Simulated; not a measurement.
Start of a relaxation of fluorite-type NiSi2 (0 0 1) on silicon (0 0 1), half a monolayer of Te at both interfaces (film strained to the substrate, faces as cut), prepared with a machine-learned potential:

```xyz
50
Lattice="7.7357 0.0000 0.0016 0.0000 3.8679 0.0138 3.2282 0.4383 31.5228" Properties=species:S:1:pos:R:3 pbc="T T T"
Si     3.8088     4.0122     1.8538
Si     7.7864     4.0153     1.8604
Si     1.9305     4.0294     0.4454
Si     5.8054     4.1733     0.6061
Si     5.7989     2.0387     4.5809
Si     1.9334     2.0360     4.6054
Si     3.8482     2.0632     3.2117
Si     7.7535     2.0668     3.2164
Si     3.8681     3.9325     7.3374
Si     7.7343     3.9324     7.3306
Si     1.9345     3.9558     5.9705
Si     5.7985     3.9562     5.9578
Si     5.8216     1.9785    10.0586
Si     1.9298     1.9844    10.0648
Si     3.8724     1.9873     8.7006
Si     7.7413     1.9880     8.6891
Si     3.8956     3.9600    12.7386
Si     7.7387     3.8876    12.8620
Si     1.9240     3.9147    11.4374
Si     5.8400     3.9091    11.4234
Si     5.7502     1.9312    15.5372
Si     2.0385     2.1741    15.4533
Si     3.9219     2.0327    14.0560
Si     7.7364     1.9444    14.2353
Ni     3.3101     3.2957    23.5530
Ni     7.0402     3.1380    23.3964
Ni     4.9433     1.4101    20.7986
Ni     8.9749     0.9993    20.8880
Ni     3.1468     3.0675    28.6047
Ni     7.2028     3.0304    28.6782
Ni     5.2122     1.1858    26.1040
Ni     8.9835     1.3064    25.9610
Si     9.0693     3.0651    22.2470
Si     5.1305     3.3025    22.1209
Si     3.1760     1.3251    22.2413
Si     7.0186     1.2291    22.1260
Si     3.1203     1.4836    19.5463
Si     7.0509     1.4989    19.6049
Si     9.0194     3.0336    19.5937
Si     5.5357     3.3599    19.5744
Si     9.0191     3.2121    27.3288
Si     5.1865     3.1590    27.6383
Si     3.2271     1.1493    27.4612
Si     7.1029     1.1179    27.5396
Si     3.2648     1.3110    24.8936
Si     7.0566     1.2541    24.7787
Si     9.0041     3.2363    24.7544
Si     5.1878     3.1380    24.9056
Te     3.1210     4.2824    17.1285
Te     9.0755     2.7504    30.3322
```

Calculation: PBE (plane waves to 420 eV, PAW). Scalar-relativistic, without spin–orbit coupling; the runs are not spin-polarised. Its k-point mesh 4×7×1, Fermi–Dirac width 0.05 eV.

Held fixed: cell quantities a, b, gamma; free forces relaxed under 0.04 eV/Å.

What does it relax into, and how much energy is released?

The energy falls by 1.876 eV, and the end has space group P1.

```xyz
50
Lattice="7.7357 -0.0001 0.0062 0.0000 3.8667 0.0980 3.2470 1.1275 30.7787" Properties=species:S:1:pos:R:3 pbc="T T T"
Si     3.6270     4.2854     1.8807
Si     7.8923     4.2845     1.9241
Si     1.8675     4.3221     0.2263
Si     5.7736     4.3134     0.8981
Si     5.7560     2.2817     4.5732
Si     1.9028     2.2816     4.6231
Si     3.7989     2.3168     3.2147
Si     7.7291     2.3159     3.2469
Si     3.8256     4.1457     7.3852
Si     7.6951     4.1459     7.3779
Si     1.8987     4.1805     6.0251
Si     5.7567     4.1803     6.0017
Si     5.7605     2.1444    10.0303
Si     1.8867     2.1421    10.0966
Si     3.8120     2.1777     8.7021
Si     7.7050     2.1779     8.6963
Si     3.8898     4.0073    12.8491
Si     7.6363     4.0074    12.8537
Si     1.8946     4.0403    11.5308
Si     5.7641     4.0436    11.4269
Si     5.7539     1.9986    15.8601
Si     1.8218     2.0160    15.1343
Si     3.9759     2.0393    14.1792
Si     7.4393     2.0394    14.1808
Ni     3.3869     3.7553    22.8115
Ni     7.2633     3.7530    22.9086
Ni     5.3839     1.8872    20.1839
Ni     9.1460     1.8887    20.1164
Ni     3.3342     3.6174    28.1740
Ni     7.2928     3.6189    28.0684
Ni     5.2815     1.7521    25.4427
Ni     9.2109     1.7575    25.4351
Si     9.1562     3.7890    21.4752
Si     5.3658     3.7881    21.5229
Si     3.3666     1.8556    21.4371
Si     7.2759     1.8545    21.4839
Si     3.3879     1.9190    18.9119
Si     6.8788     1.9367    18.2761
Si     8.4206     3.8586    18.7717
Si     5.0475     3.8561    18.8354
Si     9.2113     3.6576    26.7873
Si     5.2901     3.6491    26.9389
Si     3.3973     1.7152    26.9117
Si     7.2231     1.7159    26.8425
Si     3.3883     1.7877    24.1198
Si     7.2410     1.7862    24.1770
Si     9.2117     3.7232    24.1693
Si     5.3053     3.7186    24.1983
Te     2.4374     3.9088    16.7829
Te     9.1075     3.5544    29.8753
```
